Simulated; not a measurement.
```
CELL_PARAMETERS angstrom
      4.62920     0.00000     0.00000
     -2.31460     4.00901     0.00000
      0.00000     0.00000     7.53446
ATOMIC_POSITIONS crystal
  Mg 0.66667 0.33333 0.00081
  Mg 0.33333 0.66667 0.50081
  Te 0.66667 0.33333 0.62439
  Te 0.33333 0.66667 0.12439
```

No spin polarisation.

A single point; the cell is the PBE-relaxed one stretched evenly along all axes by a linear strain of 0.0045.

The values are results of DFT with r2SCAN, PAW potentials and a 500 eV plane-wave cutoff, no spin-orbit coupling, not measurements. Γ-centred 8×8×5 mesh, Fermi–Dirac width 0.05 eV.

Task: What pressure does the calculation give?

Result: -1.16 GPa.

Task: What width of the top valence band does the calculation give?

Result: 1.31 eV.

The other levels were not relaxed again; they use the same geometry. With Te present, leaving out spin-orbit coupling can shift gaps and masses markedly. Each relaxation kept the symmetry of its starting cell; stability was not tested.
